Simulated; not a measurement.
Input:

```yaml
crystal:
  lattice:
    - [4.05385, 0.00000, 0.00000]
    - [0.00000, 5.73301, 0.00000]
    - [0.00000, 0.00000, 27.16154]
  atoms:
    - { symbol: Se, position: [0.75000, 0.50626, 0.27014] }
    - { symbol: Zn, position: [0.25000, 0.30808, 0.29402] }
    - { symbol: Se, position: [0.25000, 0.98559, 0.35166] }
    - { symbol: Zn, position: [0.75000, 0.73353, 0.34697] }
    - { symbol: Se, position: [0.75000, 0.49081, 0.42457] }
    - { symbol: Zn, position: [0.25000, 0.23911, 0.42631] }
    - { symbol: Se, position: [0.25000, 0.98696, 0.50000] }
    - { symbol: Zn, position: [0.75000, 0.73629, 0.50000] }
    - { symbol: Se, position: [0.75000, 0.49081, 0.57543] }
    - { symbol: Zn, position: [0.25000, 0.23911, 0.57369] }
    - { symbol: Se, position: [0.25000, 0.98559, 0.64834] }
    - { symbol: Zn, position: [0.75000, 0.73353, 0.65303] }
    - { symbol: Se, position: [0.75000, 0.50626, 0.72986] }
    - { symbol: Zn, position: [0.25000, 0.30808, 0.70598] }
```

No spin polarisation.

Computed with PBE (plane waves to 420 eV, PAW, no spin-orbit coupling). k-mesh 8×6×1 (Γ-centred); smearing 0.05 eV (Fermi–Dirac). The cell is a slab with vacuum along z.

**Question.** What valence-band top at Γ (three highest levels, from the VBM) does the calculation give?

**Answer.** 0.00, -0.11, -0.18 eV.

**Question.** Predict the gap character.

**Answer.** Direct at Γ.

**Question.** Predict the layer's space group (with vacuum).

**Answer.** Pmm2 (No. 25).

**Question.** What is the computed band gap?

**Answer.** 1.58 eV.

Whether these cells are dynamically stable was not tested. The cell was made from ZnSe in the zinc blende structure (space group F-43m, No. 216) by this change: a free-standing slab of 7 layers (14 atoms, 2 a layer) is cut normal to [110], with 15 Å of vacuum and the in-plane cell held at bulk.

The program is a quantum-chemistry and plane-wave code.
